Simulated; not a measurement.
Consider Y in the hcp (Mg type) structure (space group P6_3/mmc, No. 194; a = 3.652 Å, c = 5.703 Å; relaxed with 0.1 eV smearing). Axes: x lies along a and z along c of the hexagonal cell.

Calculations: PBE (plane waves to 420 eV, PAW, no spin-orbit coupling).

For the base:

| Item | Value |
|---|---|
| Band gap | zero |
| Shortest interatomic distance | 3.546 Å |

Modification: the symmetric strain tensor [-0.0090 -0.0002 0.0217; -0.0002 -0.0077 -0.0104; 0.0217 -0.0104 0.0048]; the atoms relax in the strained cell.

How does this affect the band gap?

The band gap stays zero.

What does the calculation give for the stress after the change?

The stress (xx, yy, zz, yz, xz, xy; compression positive) is (0.7, 0.7, 0.1, 0.5, -1.0, 0.1) GPa.

Predict the new shortest interatomic distance.

The shortest interatomic distance decreases by 0.0736 Å, from 3.546 Å to 3.473 Å.

Stability against distortions was not tested. The final runs are not spin-polarised.

The program is a quantum-chemistry and plane-wave code.
